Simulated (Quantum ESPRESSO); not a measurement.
Troubleshooting Quantum ESPRESSO: a failed run on Mg₂NiH₄ (P1, 14 atoms in the cell). The aim is a self-consistent single point with DFT, LDA (PZ), plane waves, GBRV 1.5 ultrasoft (LDA) pseudopotentials.

Input as run:

```fortran
&control
    calculation = 'scf'
    outdir = './work'
    pseudo_dir = './'
    verbosity = 'high'
    tprnfor = .true.
    tstress = .true.
/
&system
    ibrav = 0
    nat = 14
    ntyp = 3
    ecutwfc = 50
    ecutrho = 400
    occupations = 'smearing'
    smearing = 'fd'
    degauss = 0.0036749
    input_dft = 'scan'
/
&electrons
    conv_thr = 1.0e-11
/
ATOMIC_SPECIES
Mg    24.3050  mg_lda_v1.4.uspp.F.UPF
Ni    58.6934  ni_lda_v1.4.uspp.F.UPF
H      1.0080  h_lda_v1.4.uspp.F.UPF
ATOMIC_POSITIONS crystal
Mg    0.5095460000   -0.0002570000    0.2605670000
Mg    0.4921810000    0.9988330000    0.7441250000
Mg    0.9997570000    0.4932850000    0.7448180000
Mg    0.0026780000    0.5053760000    0.2582750000
Ni    0.0062510000    0.0024320000    0.0022410000
Ni    0.4908160000    0.5038800000    0.4992050000
H     0.2498130000    0.7590850000   -0.0060130000
H     0.7545230000    0.2301570000    0.0026180000
H     0.2485810000    0.2480920000    0.0125310000
H     0.7507550000    0.7546530000    0.9824120000
H     0.4783780000    0.4794650000    0.7311630000
H     0.5086910000    0.5117850000    0.2699080000
H     0.2521940000    0.2560650000    0.4774140000
H     0.7558350000    0.7571490000    0.5207370000
K_POINTS automatic
6 6 4  0 0 0
CELL_PARAMETERS bohr
   5.8232005017    -6.0172753747     0.0000000000
   5.8232005017     6.0172753747     0.0000000000
  -0.1142037086     0.0000000000    12.4276742545
```

Output (repeated stretches shortened):

```
 %%%%%%%%%%%%%%%%%%%%%%%%%%%%%%%%%%%%%%%%%%%%%%%%%%%%%%%%%%%%%%%%%%%%%%%%%%%%%%
     Error in routine set_dft_from_name (2):
     libxc needed for this functional
 %%%%%%%%%%%%%%%%%%%%%%%%%%%%%%%%%%%%%%%%%%%%%%%%%%%%%%%%%%%%%%%%%%%%%%%%%%%%%%

     stopping ...
```

Q: Read the log: what does the program object to, and what is the fix?

A: The fault is a functional that needs a library missing from this build. The functional is available through Libxc alone, and this build has none. To fix it, remove the `input_dft` line, so that the LDA named in the pseudopotential files is used. A build with Libxc would only lift this objection: the input would still ask for SCAN, not the LDA aimed at. The program stopped before any SCF iteration.

The sound input it was made from differs as follows (other fixes are possible):
```diff
-    input_dft = 'scan'
```

With that input, the run converged in 17 iterations: free energy E − TS -16273.2134 eV; Fermi level (on the code's own zero) 7.40 eV; pressure -3.61 GPa; largest force (vector length) 0.854 eV/Å (DFT, LDA (PZ), plane waves, GBRV 1.5 ultrasoft (LDA) pseudopotentials).

On the sound input: the starting cell comes from a database of computed structures (which also holds hypothetical and non-ambient phases and stackings), without a prior relaxation at this level. Its atoms were displaced at random from the sites of space group no. 12. Spin polarisation is off. With a pressure of about -4 GPa the cell is away from its equilibrium volume at this level.
